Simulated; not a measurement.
# Monolayer 1T PbI2 under +2 % biaxial strain

Method: PBE (plane waves to 420 eV, PAW).

Model: 3-atom slab, 9x9x1 mesh, Fermi-Dirac 0.025 eV, dipole correction, all atoms relaxed; symmetry of the start imposed; no spin, no spin-orbit, no U.

gap of the slab on its k-mesh: 2.46 eV
highest filled level below the top vacuum level: 6.55 eV
energy released by relaxation: 0.008 eV
cost: around 70 core-seconds (rough)
